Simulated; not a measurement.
Start of a relaxation of (PbZrO3)2/(KTaO3)3 cubic perovskite (001) superlattice on PbZrO3 (PbZrO3 held in this type, which need not be the stable form; untilted, as the cell's symmetry holds it, where a distortion can lie lower):

```
CELL_PARAMETERS angstrom
      4.18638     0.00000     0.00000
      0.00000     4.18638     0.00000
      0.00000     0.00000    20.06769
ATOMIC_POSITIONS crystal
  Pb 0.00000 0.00000 0.00000
  O  0.50000 0.50000 0.00000
  Zr 0.50000 0.50000 0.10431
  O  0.50000 0.00000 0.10431
  O  0.00000 0.50000 0.10431
  Pb 0.00000 0.00000 0.20861
  O  0.50000 0.50000 0.20861
  Zr 0.50000 0.50000 0.31292
  O  0.50000 0.00000 0.31292
  O  0.00000 0.50000 0.31292
  K  0.00000 0.00000 0.41364
  O  0.50000 0.50000 0.41364
  Ta 0.50000 0.50000 0.51077
  O  0.50000 0.00000 0.51077
  O  0.00000 0.50000 0.51077
  K  0.00000 0.00000 0.60790
  O  0.50000 0.50000 0.60790
  Ta 0.50000 0.50000 0.70502
  O  0.50000 0.00000 0.70502
  O  0.00000 0.50000 0.70502
  K  0.00000 0.00000 0.80215
  O  0.50000 0.50000 0.80215
  Ta 0.50000 0.50000 0.89928
  O  0.50000 0.00000 0.89928
  O  0.00000 0.50000 0.89928
```

All values below come from PBE (plane waves to 420 eV, PAW). Spin–orbit coupling is left out; the runs are not spin-polarised. Its k-point mesh 9×9×2, Fermi–Dirac width 0.05 eV.

Held fixed: cell quantities a, b, angles; free forces relaxed under 0.02 eV/Å.

Task: What does it relax into, and how much energy is released?

Result: The energy falls by 1.211 eV, and the end has space group P4mm, which the start had and the run cannot lower.

```
CELL_PARAMETERS angstrom
      4.18638     0.00000     0.00000
      0.00000     4.18638     0.00000
      0.00000     0.00000    20.38470
ATOMIC_POSITIONS crystal
  Pb 0.00000 0.00000 0.01183
  O  0.50000 0.50000 0.99650
  Zr 0.50000 0.50000 0.10624
  O  0.50000 0.00000 0.09350
  O  0.00000 0.50000 0.09350
  Pb 0.00000 0.00000 0.22329
  O  0.50000 0.50000 0.20520
  Zr 0.50000 0.50000 0.31301
  O  0.50000 0.00000 0.30202
  O  0.00000 0.50000 0.30202
  K  0.00000 0.00000 0.41757
  O  0.50000 0.50000 0.41358
  Ta 0.50000 0.50000 0.51154
  O  0.50000 0.00000 0.51080
  O  0.00000 0.50000 0.51080
  K  0.00000 0.00000 0.60959
  O  0.50000 0.50000 0.60825
  Ta 0.50000 0.50000 0.70689
  O  0.50000 0.00000 0.70597
  O  0.00000 0.50000 0.70597
  K  0.00000 0.00000 0.80370
  O  0.50000 0.50000 0.80317
  Ta 0.50000 0.50000 0.90265
  O  0.50000 0.00000 0.90195
  O  0.00000 0.50000 0.90195
```
